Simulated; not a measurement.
Nb2O5 (C2/m, No. 12, 7 atoms in the cell; start mp-1595): properties by level of theory

| level (code) | volume per atom (Å³/atom) | enthalpy of formation (eV/atom) |
|---|---|---|
| LDA | 13.56 | -2.955 |
| PBEsol | 13.90 | -2.698 |
| r²SCAN | 14.02 | -2.880 |
| r²SCAN-D4 | 13.95 | -2.916 |
| r²SCAN+rVV10 | 13.93 | -2.903 |

Caveats: the relaxation could not lower the start's symmetry, so the cell can be a saddle point above a distorted one (LDA, PBEsol, r²SCAN, r²SCAN-D4, r²SCAN+rVV10). The program's density-functional and Hartree–Fock values are scalar-relativistic unless marked +SOC, with PAW data made under PBE.

A start named mp-… is a Materials Project structure, which need not be a measured phase.

The program is a quantum-chemistry and plane-wave code.
